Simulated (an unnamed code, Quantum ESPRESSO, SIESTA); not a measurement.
# Be (P-1, 2 atoms in the cell) computed with different codes at matched settings

Relaxation of cell and atoms.

```yaml
crystal:
  lattice:
    - [2.26478, 0.00000, 0.00000]
    - [-1.13239, 1.96136, 0.00000]
    - [0.00000, 0.00000, 3.57410]
  atoms:
    - { symbol: Be, position: [0.33279, 0.66981, 0.75034] }
    - { symbol: Be, position: [0.66721, 0.33019, 0.24966] }
```

Shared settings, as the unnamed code writes them: kpoints.mp_grid.grid = 13 13 8; scf.occupations.method = gaussian; scf.occupations.width = 0.272 eV. Potentials and cutoffs stand in the table.

```json
[
 {"code": "Quantum ESPRESSO", "model": "PBE, SSSP 1.1.2 efficiency (PBE) pseudopotentials", "final volume (Å³/atom)": "7.92", "cutoff": "40 Ry"},
 {"code": "SIESTA", "model": "GGA PBE, numerical atomic orbitals DZP, PseudoDojo PBE standard norm-conserving potentials (rewritten from UPF to PSML)", "final volume (Å³/atom)": "7.98", "cutoff": "grid 300 Ry"},
 {"code": "unnamed code", "model": "PBE, default PAW files", "final volume (Å³/atom)": "7.92", "cutoff": "default"}
]
```

The spread over the programs that give each value: final volume within 0.06 Å³/atom.

SIESTA uses small atom-centred bases, whose incompleteness enters pressures, forces and empty levels differently from a plane-wave cutoff. The programs treat the finite-basis stress differently while the cell relaxes: the unnamed code adds an estimate of it.

The starting cell comes from a database of computed structures (which also holds hypothetical and non-ambient phases and stackings), without a prior relaxation at this level. Its atoms were displaced at random from the sites of space group no. 194.

Keys are those of the unnamed code.
